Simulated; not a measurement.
## AlN (model structure, started from the HgO type, Fm-3m, No. 225, 6 atoms in the cell): properties by level of theory

| level (code) | equilibrium lattice constant a (Å) | cohesive energy (eV/atom) | band gap (eV) |
|---|---|---|---|
| LDA | 4.011 | 6.52 | 4.71 |
| PBE-D3(BJ) | 4.035 | 5.90 | 4.69 |
| r²SCAN | 4.038 | 5.65 | 5.52 |

Computed values are for a static lattice.  Each level is taken at its own relaxed cell. Cutoffs differ between the levels. The program's density-functional and Hartree–Fock values are scalar-relativistic unless marked +SOC, with PAW data made under PBE.

The program's density-functional and Hartree–Fock values are scalar-relativistic unless marked +SOC, with PAW data made under PBE.

Computed values are for the static lattice.

A model structure was made by putting elements into a prototype or built by hand; it is no filed structure, need not be a known phase, and can be a saddle point held by its symmetry.

The program is an electronic-structure code.
